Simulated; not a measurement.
Relaxation of the outer planes of the (102) (indexed on the two-atom tetragonal cell) surface of TiAl in its 1x1 cell (cut with top plane Ti, bottom plane Ti), outermost plane spacing 0.83 Å in the ideal cut (one of several cuts of this face), with 1 Ti a cell over the bulk's ratio.

The numbers are results of PBE (plane waves to 420 eV, PAW), not measurements.

Slab: 13 atoms, Al6Ti7, 9.9 Å thick at the start (thin: gaps and levels are the slab's own); k 13x6x1, smearing 0.1 eV, dipole-corrected; all atoms relaxed; start symmetry kept, larger cells not searched; no spin, no spin-orbit, no U.

```tsv
plane	atoms	bulk spacing to the next (Å)	relaxed spacing (Å)	change (%)	rumpling (Å)
1	Ti	0.825	0.542	-34.3	0.00
2	Al	0.825	1.003	21.5	0.00
```
